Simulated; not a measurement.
## A computed series for Mg2Ge: response to strain

Start from Mg₂Ge in the anti-fluorite structure (space group Fm-3m, No. 225; a = 6.421 Å). Axes: x, y, z lie along the cube axes.

Strains are applied to the cell and any free atomic positions relax.

Level of theory: PBE/PAW, spin-orbit coupling left out.

Notes on the quantities. energy relative to the base: free energy F.

```csv
case,gap character,energy relative to the base,shortest interatomic distance,electron mass
base,–,0 meV/atom,2.780 Å,"0.55 mₑ along k, 0.19 mₑ across (at X)"
uniaxial strain ε_zz = −2.50 %,–,+4.8 meV/atom,2.758 Å,–
uniaxial strain ε_zz = −1.50 %,"indirect, Γ → M",+1.7 meV/atom,2.767 Å,"0.53 mₑ along k, 0.19 mₑ across (at X)"
uniaxial strain ε_zz = −1.00 %,"indirect, Γ → M",+0.7 meV/atom,(withheld),"0.54 mₑ along k, 0.19 mₑ across (at X)"
uniaxial strain ε_zz = −0.50 %,"indirect, Γ → M",+0.2 meV/atom,2.776 Å,"0.55 mₑ along k, 0.19 mₑ across (at X)"
uniaxial strain ε_zz = +0.50 %,"indirect, Γ → X",+0.2 meV/atom,2.785 Å,"0.55 mₑ along k, 0.19 mₑ across (at X)"
uniaxial strain ε_zz = +1.00 %,"indirect, Γ → X",+0.7 meV/atom,2.790 Å,"0.55 mₑ along k, 0.19 mₑ across (at X)"
uniaxial strain ε_zz = +2.00 %,"indirect, Γ → X",+2.9 meV/atom,2.799 Å,"0.54 mₑ along k, 0.19 mₑ across (at X)"
uniaxial strain ε_zz = +2.50 %,"indirect, Γ → X",+4.4 meV/atom,2.804 Å,"0.54 mₑ along x, 0.19 mₑ along y, 0.20 mₑ along z (at X)"
uniaxial strain ε_zz = +3.00 %,"indirect, Γ → X",+6.4 meV/atom,2.809 Å,"0.54 mₑ along x, 0.19 mₑ along y, 0.20 mₑ along z (at X)"
```

Problem. Fill in the withheld entries from the trend.

Solution. 
- uniaxial strain ε_zz = −1.00 %, shortest interatomic distance: 2.771 Å

Masses are band curvatures over ±0.01 Å⁻¹ around the edge. Along k means along the line from Γ to the band edge. No phonon test of stability was made. The final runs are not spin-polarised. k-point labels follow each cell's own Brillouin zone.
